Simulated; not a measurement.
## BaHfO3: stress against strain

BaHfO3 (cubic perovskite, Pm-3m, 14.884 Å³/atom at rest) under an equal strain ε in the (111) plane with the normal axis free, as in a coherent film. PBE in a plane-wave DFT program (PAW, default set), 420 eV, 8×8×8 Γ-centred mesh, Fermi-Dirac smearing 0.05 eV; ions are relaxed within the symmetry of each cell. Stress is positive for a compressed cell.

Here s stands for strain and y for stress xx.

| strain (%) | stress xx (GPa) |
|---|---|
| -1.00 | 3.11 |
| -0.50 | 1.53 |
| 0.00 | -0.01 |
| 0.50 | -1.50 |
| 1.00 | -2.96 |
| 2.50 | ? |

Using a straight line, estimate the missing y at s = 2.50 from the other rows, showing the fit.

Means: s 0, y 0.034. About the means, the sum of products is -7.5850 and the sum of squares of s is 2.5000; the slope is their ratio. Least squares gives y = 0.034 - 3.0340·s. Residuals (row less fit): 0.042, -0.021, -0.044, -0.017, 0.040; standard error 0.045 (degrees of freedom: 3). The slope gives the biaxial elastic modulus of this plane = 303 ± 3 GPa. At the withheld row, y = 0.034 - 3.0340 × 2.5 = -7.551 GPa. The calculation gives -7.12 GPa, 0.431 GPa above the prediction (4.2 % of the range of y in the table). The row lies outside the fitted rows, so this is an extrapolation. From the scatter of the fitted rows alone, a prediction at this place has a standard error of 0.086 GPa, so the miss is 5.0 times that.

One order more, fitted to all 11 runs of the series, follows each within 0.01, so the miss is the next term of a smooth law. The primitive cell can neither tilt nor turn polar against its symmetry, as such crystals can under strain. Rows are the converged runs of the series near zero and its far end; series whose fitted rows scatter by over a few per cent of the range, as at a crossing or softening among them, aren't shown in this form. Most that stay on the fit to the last digits aren't either.
